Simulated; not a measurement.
## Element substitutions in FeB4

Start from FeB$_{4}$ (space group Pnnm, No. 58; a = 4.4651 Å, b = 5.2606 Å, c = 2.9887 Å; non-magnetic).

Each row replaces one element on all its sites; cell and atoms are relaxed.

Level of theory: PBEsol (plane waves to 420 eV, PAW, scalar-relativistic without spin-orbit coupling).

```
change        space group  shortest interatomic distance
-------  ----------------  -----------------------------
base        Pnnm (No. 58)                        1.699 Å
B → Li   P4/mnc (No. 128)                        2.462 Å
Fe → Ru     Pnnm (No. 58)                        1.727 Å
Fe → Be     Pnnm (No. 58)                        1.717 Å
```

The magnetic state is the one reached from the starting moments; the real material's order can differ, and small cells can't hold many antiferromagnetic ones. Stability against distortions was not tested. As relaxed here, Li4Fe, RuB4 and BeB4 are hypothetical phases, not in the database extracts checked. Seeded moments were not kept for the base. Spin-polarised in the final run: Li4Fe; the other runs are not.

The program is a code for electronic structure.
